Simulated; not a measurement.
Surface energy of the (321) surface of fcc Sr in its 1x1 cell, outermost plane spacing 0.81 Å in the ideal cut, worked from total energies, which count from the potentials' own zero.

Level of theory: PBE (plane waves to 420 eV, PAW).

Set-up: 14 atoms, 10.5 Å thick at the start (thin: gaps and levels are the slab's own); mesh 6x4x1; 0.1 eV smearing; dipole correction on; all atoms relaxed; symmetry of the start imposed; no spin, no spin-orbit, no U.

```csv
quantity,value
"slab, Sr14",-49615.6204 eV
"bulk cell, Sr, on the slab's in-plane mesh",-3544.2215 eV
area of one face,68.025 Å²
```

Task: What surface energy follows, as the mean over the slab's two faces?

Result: the slab holds N = 14 bulk cells, so E(slab) − N·E(bulk) = 3.481 eV. Divided by 2A = 136.05 Å² this is 25.6 meV/Å², and with 1 eV/Å² = 16.02 J/m², γ = 0.41 J/m².
